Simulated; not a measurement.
Effect of isotropic strain −5.92 % on B

Take B in a hypothetical prototype structure (space group Cmce, No. 64; a = 2.9379 Å, b = 5.3244 Å, c = 3.2639 Å) as the base. It is not the icosahedral, semiconducting boron found at ambient pressure.

Now apply this change: the cell is scaled by 0.9408 in all directions, atoms relaxed at fixed cell.

All numbers come from PBE, PAW, 420 eV (no spin-orbit coupling). Settings: 13×13×10 k-points, 0.05 eV Fermi–Dirac smearing.

- Space group: Cmce (No. 64) (base Cmce (No. 64))
- Shortest interatomic distance: 1.665 Å (base 1.762 Å)
- Energy relative to the base (free energy F): +193 meV/atom
- Pressure: 66.4 GPa (base 0.0 GPa)
- Band gap: zero (base zero)
- Largest internal atomic displacement: 0.008 Å

Final structure:

```
CELL_PARAMETERS angstrom
      1.38199    -2.50462     0.00000
      1.38199     2.50462     0.00000
      0.00000     0.00000     3.07065
ATOMIC_POSITIONS crystal
  B  0.34294 0.65706 0.58841
  B  0.65706 0.34294 0.41159
  B  0.84294 0.15706 0.91159
  B  0.15706 0.84294 0.08841
```

Each relaxation kept the symmetry of its starting cell; stability was not tested.
